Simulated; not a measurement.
Results of r²SCAN (PAW) for A15 Cr3Si.

Numerical settings: plane-wave cutoff 560 eV, 12×12×12 k mesh, Fermi–Dirac smearing 0.05 eV, no spin polarisation, scalar-relativistic PAW data made under PBE.

Cell (relaxed at this level):

```cif
data_Cr6Si2
_chemical_formula_sum 'Cr6 Si2'
_space_group_name_H-M_alt 'P 1'
_space_group_IT_number 1
_cell_length_a 4.47990
_cell_length_b 4.47990
_cell_length_c 4.47990
_cell_angle_alpha 90.000
_cell_angle_beta 90.000
_cell_angle_gamma 90.000
loop_
_space_group_symop_operation_xyz
  'x, y, z'
loop_
_atom_site_label
_atom_site_type_symbol
_atom_site_fract_x
_atom_site_fract_y
_atom_site_fract_z
_atom_site_occupancy
Cr1 Cr 0.25000 0.00000 0.50000 1
Cr2 Cr 0.50000 0.25000 0.00000 1
Cr3 Cr 0.50000 0.75000 0.00000 1
Cr4 Cr 0.75000 0.00000 0.50000 1
Cr5 Cr 0.00000 0.50000 0.75000 1
Cr6 Cr 0.00000 0.50000 0.25000 1
Si1 Si 0.50000 0.50000 0.50000 1
Si2 Si 0.00000 0.00000 0.00000 1
```

Task: Estimate the bulk modulus B0 and pressure derivative B′ of the bulk modulus that the calculation returns.

Result: 
- bulk modulus B0: 268 GPa
- pressure derivative B′ of the bulk modulus: 4.2

The run finds no gap.

Computed values are for the static lattice.
